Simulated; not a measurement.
TiC (rock salt; ideal stoichiometry), cell Ti32C32, with the crystal as the starting point [in the run: it stayed crystalline; mean temperature 2512 K (target 2550 K)]; MD at a mean temperature of 2512 K and a mean pressure of -0.8 GPa, 3.1 ps sampled (in preparation the cell's shape was held), k-points: one point, (1/4, 1/4, 1/4), no spin polarisation or spin-orbit coupling.

Prepared at the same level. The single k-point off the zone centre breaks the cell's symmetry and adds a spurious shear stress. The cell wasn't fully relaxed to the target pressure: the run's mean is -0.8 GPa. On the run's last frame a denser k-mesh moved the forces by 0.090 eV/Å rms, the static pressure by -0.19 GPa and the free energy by -6 meV/atom, which is about how far such values are converged. Warnings of the run: stress scf threshold loose, symmetry auto disabled.

Task: Estimate the volume per atom; first peak of g(C-Ti) that PBE returns for this input.

Result: 
The volume per atom is 11.0 Å³. The first peak of g(C-Ti) is 2.15 Å, height 4.6.
